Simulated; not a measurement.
This concerns the formation energy of BAs (P6₂22) from the elements. Reaction: B (R-3m) + As (R-3m) → BAs (P6₂22). A negative value means that the right-hand side lies lower. The value is per atom of the solid.

BAs (P6₂22), 6 atoms in the cell; this is a structure built by hand that this text hasn't matched to a measured one, k-point mesh 12×12×6 on the run's own vectors.
```
CELL_PARAMETERS angstrom
      3.42285     0.00000     0.00000
     -1.71142     2.96427     0.00000
      0.00000     0.00000     7.40583
ATOMIC_POSITIONS crystal
  B  0.50000 0.00000 0.66667
  B  0.00000 0.50000 0.33333
  B  0.50000 0.50000 0.00000
  As 0.50000 0.00000 0.16667
  As 0.00000 0.50000 0.83333
  As 0.50000 0.50000 0.50000
```

B (R-3m), 12 atoms in the cell, k-point mesh 8×8×8 on the run's own vectors. Conventional cell: a = b = 4.8609 Å, c = 12.4623 Å, α = β = 90.00°, γ = 120.00°.

As (R-3m), 2 atoms in the cell, k-point mesh 12×12×12 on the run's own vectors. Conventional cell: a = b = 3.7838 Å, c = 10.1036 Å, α = β = 90.00°, γ = 120.00°.

Computed with an electronic-structure code (plane waves, PAW), the program's default PAW set, cutoff 420 eV, 500 eV for r2SCAN. The structures are at rest with PBE+D3(BJ); other levels are single points on them. HSE06 runs on coarser k-point meshes, mended by the PBE difference between the two meshes. Neutral cells; Fermi-Dirac smearing of at most 0.05 eV in the solids, energies taken to zero width. The lattices are those relaxed with PBE+D3(BJ), so at other levels the solids can be strained, which adds to the spread. A dispersion term (D3(BJ), or D4 for r2SCAN) was computed beside these levels and is taken off wherever the name lacks it. Nuclei at rest; no vibrational terms. Cells are local rest points, mostly with their start's symmetry.

Problem. Estimate the value that PBE+D3(BJ) returns for this input.

Solution. 0.38 eV/atom, for B (R-3m) + As (R-3m) → BAs (P6₂22).

Problem. List the value at the remaining levels and say how far they part.

Solution. 
```csv
Level,value (eV/atom),less PBE+D3(BJ)
r2SCAN,0.38,0.00
r2SCAN+D4,0.35,-0.03
HSE06,0.35,-0.03
```

The levels shown span 0.03 eV/atom, from r2SCAN+D4 (0.35) to PBE+D3(BJ) (0.38).

The program is a code for electronic structure.
